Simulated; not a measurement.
This input is the reference run, PbTe in the rock salt structure (space group Fm-3m, No. 225), computed with PBE (PAW; 420 eV plane waves; no spin-orbit coupling):

Input:
```yaml
crystal:
  lattice:
    - [0, 3.2847275006, 3.2847275006]
    - [3.2847275006, 0, 3.2847275006]
    - [3.2847275006, 3.2847275006, 0]
  atoms:
    - { symbol: Te, position: [0.5, 0.5, 0.5] }
    - { symbol: Pb, position: [0, 0, 0] }
basis: { ecutwfc: 420, ecutrho_ratio: 4, xc_grid: 2, fft_grid_basis: typed }
kpoints: { mp_grid: { grid: [9, 9, 9] } }
hamiltonian:
  xc: pbe
  dispersion: none
  pseudopotentials: { kind: paw }
scf: { occupations: { method: fermi_dirac, width: 0.05 }, convergence: { dr2_threshold: 0.0000000002 } }
output: { forces: true, stress: true }
checkpoint: { write: state.ck, write_every: 1000 }
```

**Question.** Write the input for this change: compressive biaxial strain of 1.25 % in the plane normal to [111], as in epitaxy on a mismatched substrate; the out-of-plane cell vector and the atoms relax.

**Answer.** 
Input:
```yaml
crystal:
  lattice:
    - [4.5872398528, 0, 0]
    - [2.2936199264, 3.9726662458, 0]
    - [2.2936199264, -1.3242220819, 3.8165820922]
  atoms:
    - { symbol: Te, position: [0, 0.5, 0.5] }
    - { symbol: Pb, position: [0, 0, 0] }
basis: { ecutwfc: 420, ecutrho_ratio: 4, xc_grid: 2, fft_grid_basis: typed }
kpoints: { mp_grid: { grid: [9, 9, 9] } }
hamiltonian:
  xc: pbe
  dispersion: none
  pseudopotentials: { kind: paw }
scf: { occupations: { method: fermi_dirac, width: 0.05 } }
relax: { f_tol: 0.005, max_steps: 50, cell: { stress_tol: 0.01, fix: [a, b, gamma] } }
output: { forces: true, stress: true }
checkpoint: { write: state.ck, write_every: 1000 }
```
This is the input that was run; other choices of cell and start would serve too.

No phonon test of stability was made.
